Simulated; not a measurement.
Phonon-limited resistivity of TaOs3 (Pm-3m) against temperature in μΩ·cm, PBEsol, DFPT electron-phonon coupling, linearised Boltzmann equation, harmonic crystal at a fixed cell.

```csv
T,ρ
50 K,0.908
77 K,…
100 K,4.08
150 K,7.22
200 K,…
250 K,13.1
273 K,…
300 K,15.9
350 K,18.7
400 K,21.5
500 K,27.0
600 K,32.5
800 K,43.5
```

**Question.** Complete the blanks.

**Answer.** 
- 77 K, ρ: 2.57
- 200 K, ρ: 10.2
- 273 K, ρ: 14.4

A metal at this level (no band gap). Only scattering by harmonic phonons is included (no impurities, grain boundaries, electron-electron scattering or thermal expansion). Spin-orbit coupling is left out, which matters with elements this heavy. Halving the electron mesh (24x24x24) moves the resistivity by up to 2 %. Smearing 0.20 eV; phonons on a 4x4x4 q mesh, which this run doesn't test and which matters most at low temperature.

Computed structure, not matched to a measured one here, so possibly hypothetical: TaOs3 (Pm-3m).
